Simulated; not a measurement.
Band offset of ZnTe/CdSe (111) on ZnTe by the potential line-up, from a (111) superlattice of 4 double layers of ZnTe and 5 of CdSe (both in the zinc blende type), in-plane lattice that of ZnTe; the cell holds Zn4Te4Cd5Se5 (CdSe held in this type, which need not be the stable form). Offsets are the edge of CdSe less that of ZnTe.

All values below come from PBE (plane waves to 420 eV, PAW). No spin–orbit coupling; with elements this heavy it can move edges by tenths of an eV. Its k-point mesh 6×6×1, Fermi–Dirac width 0.01 eV.

```csv
quantity (eV),ZnTe,CdSe
valence edge over the bulk's mean potential (PBE),0.616,0.372
conduction edge over the same (PBE),1.689,0.867
```

In the superlattice the mean electrostatic potential energy in CdSe lies -0.199 eV against that in ZnTe (PBE). The two interfaces differ (Te–Cd bonds at one, Se–Zn bonds at the other), so the layers can carry an electric field, and this single line-up doesn't resolve the step at each interface.

Work out the offsets and the type of alignment.

Valence: 0.372 − (0.616) + (-0.199) = -0.443 eV. Conduction: 0.867 − (1.689) + (-0.199) = -1.021 eV. At this level the junction is type II (staggered), but only narrowly: the conduction edge of CdSe lies just above the valence edge of ZnTe, by less than spin–orbit coupling can move the edges.
